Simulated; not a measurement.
Cell and atoms of amorphous Ti22O40: The frame is taken from the quench, at a set temperature of 300 K (mean kinetic temperature of the stretch 340 K), run with the CHGNet potential and a short-range wall. O atoms were pushed apart under 1.9 Å during the dynamics, to hinder bonds among them. The volume is set by the preparation, not predicted. It is a model cell: composition and starting density were chosen by hand, and all elements were melted together. Formal charges leave 8 electrons over. Levels lie close to the Fermi energy in this frame, and no moments were tried. The stretch lasted under a few ps.

```
CELL_PARAMETERS angstrom
      9.12922     0.00000     0.00000
      0.00000     9.12922     0.00000
      0.00000     0.00000     9.12922
ATOMIC_POSITIONS crystal
  Ti 0.41165 0.52505 0.44571
  Ti 0.93272 0.66701 0.74270
  Ti 0.58720 0.27191 0.24375
  Ti 0.68662 0.92095 0.62821
  Ti 0.27896 0.18764 0.73505
  Ti 0.89884 0.99250 0.96504
  Ti 0.22140 0.44115 0.17986
  Ti 0.83127 0.82825 0.23130
  Ti 0.00266 0.98650 0.59696
  Ti 0.31524 0.51746 0.85176
  Ti 0.70624 0.31523 0.92762
  Ti 0.71084 0.62770 0.47251
  Ti 0.89617 0.28750 0.55919
  Ti 0.02046 0.62677 0.39892
  Ti 0.14854 0.95242 0.22428
  Ti 0.25324 0.19279 0.38955
  Ti 0.86083 0.55257 0.07208
  Ti 0.21556 0.85398 0.85131
  Ti 0.95127 0.23209 0.21305
  Ti 0.53712 0.34472 0.66691
  Ti 0.51911 0.90872 0.34404
  Ti 0.54448 0.98874 0.98836
  O  0.62603 0.89097 0.16021
  O  0.82100 0.07660 0.57747
  O  0.69642 0.45055 0.10480
  O  0.20574 0.35207 0.83638
  O  0.04523 0.29561 0.39493
  O  0.05678 0.77670 0.25588
  O  0.50653 0.94893 0.55384
  O  0.95148 0.88318 0.77747
  O  0.03443 0.75696 0.55566
  O  0.21126 0.98663 0.70413
  O  0.00757 0.45951 0.16633
  O  0.52742 0.43567 0.85499
  O  0.91467 0.02160 0.20221
  O  0.88497 0.21488 0.00377
  O  0.69465 0.96494 0.85610
  O  0.33433 0.89067 0.23132
  O  0.11767 0.01535 0.43042
  O  0.03623 0.18812 0.65462
  O  0.84436 0.76864 0.04303
  O  0.20280 0.54163 0.36829
  O  0.40518 0.53945 0.65531
  O  0.90453 0.52363 0.55534
  O  0.75062 0.30437 0.72302
  O  0.48643 0.11160 0.32804
  O  0.88248 0.51477 0.87143
  O  0.40344 0.86235 0.90152
  O  0.10964 0.95452 0.00062
  O  0.77934 0.26522 0.32529
  O  0.59526 0.18985 0.05674
  O  0.46118 0.15846 0.80438
  O  0.39503 0.37974 0.26954
  O  0.73307 0.85516 0.41960
  O  0.19306 0.21082 0.17689
  O  0.59676 0.43270 0.45604
  O  0.50819 0.69241 0.39638
  O  0.16316 0.64939 0.81492
  O  0.74090 0.70317 0.66475
  O  0.29757 0.55732 0.05237
  O  0.82715 0.62660 0.30323
  O  0.36189 0.26446 0.55451
```

Calculation: PBE, scalar-relativistic without spin-orbit coupling (plane waves to 420 eV, PAW). Sampling: the zone centre alone; Fermi-Dirac width 0.02 eV; no spin polarisation. One k-point is coarse where levels lie close to the Fermi energy, as here: forces can move by some tenths of an eV/Å on a denser mesh.

Question: What static pressure (without the ions' kinetic part) does the frame have on this sampling and cutoff?

Answer: -5.1 kbar

Question: List the forces that the calculation returns.

Answer: 
```csv
atom,Fx,Fy,Fz
Ti1,-0.93,0.28,0.67
Ti2,0.61,-0.18,-1.76
Ti3,0.09,1.15,1.19
Ti4,-0.64,-0.07,0.10
Ti5,-0.09,0.39,-0.23
Ti6,-0.01,-0.23,0.20
Ti7,-0.90,-1.43,0.58
Ti8,0.01,1.84,0.42
Ti9,2.10,-0.50,0.21
Ti10,0.59,-1.51,-1.12
Ti11,-0.18,1.49,-1.03
Ti12,-1.47,-0.02,0.58
Ti13,-0.13,-0.01,-0.61
Ti14,0.78,0.35,1.31
Ti15,0.52,0.20,-0.51
Ti16,-0.78,0.29,-1.25
Ti17,-0.82,1.13,-0.63
Ti18,-0.80,-0.20,0.26
Ti19,0.56,-0.04,0.24
Ti20,-0.62,0.26,1.34
Ti21,-1.40,-0.44,-0.22
Ti22,0.72,-0.33,-0.90
O23,-0.10,0.50,-0.03
O24,-1.28,-0.57,-0.54
O25,-0.31,-0.86,-0.22
O26,0.80,-0.09,0.26
O27,0.50,-0.64,0.55
O28,-1.10,-0.55,0.21
O29,1.08,-0.35,0.57
O30,-0.45,-0.37,1.30
O31,-0.35,0.15,-0.56
O32,0.25,0.06,0.09
O33,0.58,-0.64,-0.17
O34,0.84,-0.34,0.65
O35,0.16,-0.13,-0.33
O36,-0.10,-0.58,-0.44
O37,-0.36,0.39,0.33
O38,0.46,0.39,0.55
O39,1.05,0.40,-1.71
O40,0.91,1.05,0.84
O41,0.77,-0.73,-1.79
O42,1.20,0.27,0.07
O43,-0.34,-0.18,-1.64
O44,-0.28,-1.72,0.06
O45,-1.04,0.11,-0.31
O46,0.26,0.98,-0.56
O47,-0.03,0.47,0.64
O48,0.24,0.10,0.53
O49,0.41,-0.17,0.39
O50,-0.31,-0.36,-0.20
O51,-0.68,-0.83,0.08
O52,-0.20,-0.11,-0.03
O53,1.23,-0.42,0.90
O54,-0.09,0.00,0.84
O55,-0.48,-0.14,0.80
O56,1.05,-0.14,0.87
O57,-0.04,-0.39,0.10
O58,-0.62,1.68,-0.29
O59,-0.97,1.21,0.39
O60,0.58,0.49,-0.41
O61,0.18,-0.55,-0.84
O62,-0.63,0.18,0.21
```
(forces in eV/Å)
